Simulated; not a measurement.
Partial pair distribution functions of a relaxed model of amorphous In20O30, broadened by 0.06 Å; density 6.44 g/cm³. Computed with PBE, scalar-relativistic without spin-orbit coupling (plane waves to 420 eV, PAW).

It comes from a melt-quench run on a machine-learned potential (CHGNet), relaxed afterwards by DFT. O atoms were pushed apart under 1.9 Å during the dynamics, to hinder bonds among them. The hot cell started wider than the set density and was brought back towards it in steps. It is the lowest in DFT energy of 2 quenches. It is a model cell: composition and starting density were chosen by hand, and all elements were melted together. No dispersion term was used. Its density started from a set value of 6.03 and ended at 6.44 g/cm³. Cooling (nominally 180 K/ps over its main leg) ran many orders faster than in experiment, which tends to leave more defects and strain. Values belong to this one cell and scatter from quench to quench. Volume and shape were free in the relaxation.

```
r (Å)  g In-O  g In-In  g O-O
-----  ------  -------  -----
1.85     0.00     0.00   0.00
1.95     0.38     0.00   0.00
2.05     4.13     0.00   0.00
2.15     8.11     0.00   0.00
2.25     5.24     0.00   0.00
2.35     2.19     0.00   0.00
2.45     0.62     0.00   0.00
2.55     0.45     0.00   0.10
2.65     0.14     0.00   0.69
2.75     0.09     0.00   1.80
2.85     0.05     0.04   2.61
2.95     0.09     0.22   2.73
3.05     0.12     0.33   1.74
3.15     0.24     1.09   1.91
3.25     0.27     1.57   1.88
3.35     0.41     2.89   1.98
3.45     0.57     3.42   1.44
3.55     0.76     2.78   1.36
3.65     0.82     2.76   1.07
3.75     0.82     2.21   0.87
3.85     0.94     1.80   1.02
3.95     1.09     1.70   0.59
4.05     1.18     1.42   0.57
4.15     1.23     0.94   0.73
4.25     1.05     0.72   0.61
4.35     1.14     0.58   0.57
```

Within 2.74 Å each In has 5.40 O neighbours on average.
